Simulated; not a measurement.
A structure of Be 15R (hcchc) (a stacking that need not occur in nature) off equilibrium:

```yaml
crystal:
  lattice:
    - [2.23373, 0.00000, 0.00000]
    - [-1.11686, 1.93446, 0.00000]
    - [0.00000, 0.00000, 27.35744]
  atoms:
    - { symbol: Be, position: [0.00000, 0.00000, 0.00000] }
    - { symbol: Be, position: [0.66667, 0.33333, 0.06667] }
    - { symbol: Be, position: [0.33333, 0.66667, 0.13333] }
    - { symbol: Be, position: [0.00000, 0.00000, 0.20000] }
    - { symbol: Be, position: [0.33333, 0.66667, 0.26667] }
    - { symbol: Be, position: [0.66667, 0.33333, 0.33333] }
    - { symbol: Be, position: [0.33333, 0.66667, 0.40000] }
    - { symbol: Be, position: [0.00000, 0.00000, 0.46667] }
    - { symbol: Be, position: [0.66667, 0.33333, 0.53333] }
    - { symbol: Be, position: [0.00000, 0.00000, 0.60000] }
    - { symbol: Be, position: [0.33333, 0.66667, 0.66667] }
    - { symbol: Be, position: [0.00000, 0.00000, 0.73333] }
    - { symbol: Be, position: [0.66667, 0.33333, 0.80000] }
    - { symbol: Be, position: [0.33333, 0.66667, 0.86667] }
    - { symbol: Be, position: [0.66667, 0.33333, 0.93333] }
```

The numbers are results of PBE (plane waves to 420 eV, PAW), not measurements. Spin–orbit coupling is left out. Its k-point mesh 27×27×3, Fermi–Dirac width 0.1 eV.

**Question.** What forces act on the atoms (eV/Å, in the order given), and what is the pressure?

**Answer.** 
```csv
atom,Fx,Fy,Fz
Be1,0.000,0.000,-0.008
Be2,0.000,0.000,-0.121
Be3,0.000,0.000,0.121
Be4,0.000,0.000,0.008
Be5,0.000,0.000,0.000
Be6,0.000,0.000,-0.008
Be7,0.000,0.000,-0.121
Be8,0.000,0.000,0.121
Be9,0.000,0.000,0.008
Be10,0.000,0.000,0.000
Be11,0.000,0.000,-0.008
Be12,0.000,0.000,-0.121
Be13,0.000,0.000,0.121
Be14,0.000,0.000,0.008
Be15,0.000,0.000,0.000
```

Pressure: 0.08 GPa.
